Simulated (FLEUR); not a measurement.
Worked example: self-consistent single point of Hf (Fm-3m, 1 atom in the cell) in FLEUR.

Computed with PBEsol, all-electron FLAPW (FLEUR), scalar-relativistic valence.

```
Hf
1.0
    0.00000     2.22000     2.22000
    2.22000     0.00000     2.22000
    2.22000     2.22000     0.00000
Hf
1
Direct
  0.00000   0.00000   0.00000
```

Reference input (self-consistent single point, DFT, LDA (Perdew-Zunger), all-electron FLAPW (FLEUR), scalar-relativistic valence): Kmax = 4.5 1/bohr; GmaxXC = 22.5 1/bohr; xcFunctional = pz; jspins = 1; l_soc = F; mode = hist; fermiSmearingEnergy = 0.00183747 Htr; mesh (inpgen div1-3) = 13 13 13; inpgen gamma flag = false; Gmax = 22.5 1/bohr; numbands = 0; maxIterBroyd = 15. This run's input differs from it in these lines:

```diff
@@ -13,3 +13,3 @@
 &comp jspins=1 /
-&exco xctyp='pz' /
+&exco xctyp='PBEs' /
 &kpt div1=13 div2=13 div3=13 /
@@ -26,3 +26,3 @@
       <coreElectrons ctail="T" frcor="F" kcrel="0" coretail_lmax="0"/>
-      <xcFunctional name="pz" relativisticCorrections="F"/>
+      <xcFunctional name="PBEs" relativisticCorrections="F"/>
       <magnetism jspins="1"/>
```

Output (repeated stretches shortened):

```
 Iteration:     1   Distance:       9.00129559 me/bohr^3
 Iteration:     2   Distance:       8.03790076 me/bohr^3
 Iteration:     3   Distance:       4.45145299 me/bohr^3
 Iteration:     4   Distance:       1.03873510 me/bohr^3
 Iteration:     5   Distance:       0.88606632 me/bohr^3
   [... 4 lines left out ...]
 Iteration:    10   Distance:       0.00392181 me/bohr^3
 Iteration:    11   Distance:       0.00015601 me/bohr^3
 Iteration:    12   Distance:       0.00015020 me/bohr^3
 Iteration:    13   Distance:       0.00000238 me/bohr^3
 Run finished successfully
 Stop message:
   Structural relaxation: Done

[file out, last iteration]
             iter=     14
[...]
          total density-effective poten   -2.6105275907E+04
          total charge density-energy d   -3.0533384635E+02
 Updated energy parameters for spin:           1
[...]
 fermi energy and band-weighting factors:

[...]
FERMIE:
          first approx. to ef    (T=0)  :   0.439745 htr   (energy of the highest occ. eigenvalue)
          number of occ. states  (T=0)  :       1083
          first approx. to seigv (T=0)  :  -6.013673 htr
          sum of weights of occ. states :  13.003186
          sum of semicore charge        :   0.000000 e
FERHIS:  Fermi-Energy by histogram:
          bandgap                     :   0.000030 htr
   [... lines left out ...]
          charge neutrality (T=0)     :   0.006372    (zero if the highest occ. eigenvalue is "entirely" occupied)
     EF_NEWTON:  Adjust Fermi-Energy by Newton-Method.
 Direct bandgap for spin            1 :    2.4658312449390596E-002  Htr
   [... lines left out ...]
 ---->    (input%tkb*entropy) TS=              0.0004277557 htr
 ---->    free energy=                    -15093.2847982568 htr
      extrapolation for T->0
 ---->    total electron energy=          -15093.2845843790 htr
 ***** TOTAL FORCES ON ATOMS *****
 TOTAL FORCE FOR ATOM TYPE=  1  X=  0.000   Y=  0.000   Z=  0.000
                       FX_TOT= 0.000000 FY_TOT= 0.000000 FZ_TOT= 0.000000
 Structural relaxation: Done
```

The run converged in 13 iterations. FLEUR gives forces in its relaxation mode, with a further iteration, so its stop message speaks of a relaxation. 

This is fcc hafnium, not the hcp phase that is stable at ambient conditions. The starting cell comes from a database of published, mostly measured structures (it also holds non-ambient and calculated ones), without a prior relaxation at this level. Spin-orbit coupling is off. Values depend on the basis (sphere radii, cutoffs, local orbitals), which need not be converged. The log's line on a gap gives a spacing of levels on this mesh, which the program prints for metals too.

Cost on one core of a shared machine: roughly 80 s.
